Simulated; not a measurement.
Strongest site found for several adsorbates on rock-salt TaC (100) (C + Ta on top).

Host crystal: rock-salt TaC, a metal or without a clear band gap (PBE).

Method: PBE (plane waves to 420 eV, PAW).

Counted are starts at which the adsorbate stayed whole and on top. At 40 Å² the adatoms are 6.33 Å apart on a square net; at 20 Å² the cell is 6.33 × 3.16 Å, so they form rows with neighbours 3.16 Å apart, close enough to bond to each other. Thin slabs; no dispersion, zero-point or thermal terms; negative values mean binding.

| adsorbate, area an adsorbate | reference | bonded to | E_ads (eV) | shortest bond to the host (Å) |
|---|---|---|---|---|
| Al, 40 Å² | an atom of fcc Al | C + 4 Ta | 0.74 | 2.03 |
| Sc, 40 Å² | an atom of hcp Sc | C + 4 Ta | … | … |
| Y, 40 Å² | an atom of hcp Y | C + 4 Ta | … | 2.26 |
| Mg, 40 Å² | an atom of hcp Mg | C + 4 Ta | 0.80 | … |
| Mg, 20 Å² | an atom of hcp Mg | C + 4 Ta | 0.01 | 2.23 |
| Sc, 20 Å² | an atom of hcp Sc | C + 4 Ta | … | 2.15 |

### Question
Fill in the missing entries.

### Answer

- Sc, 40 Å², E_ads (eV): 1.09
- Sc, 40 Å², shortest bond to the host (Å): 2.09
- Y, 40 Å², E_ads (eV): 0.96
- Mg, 40 Å², shortest bond to the host (Å): 2.27
- Sc, 20 Å², E_ads (eV): 0.30
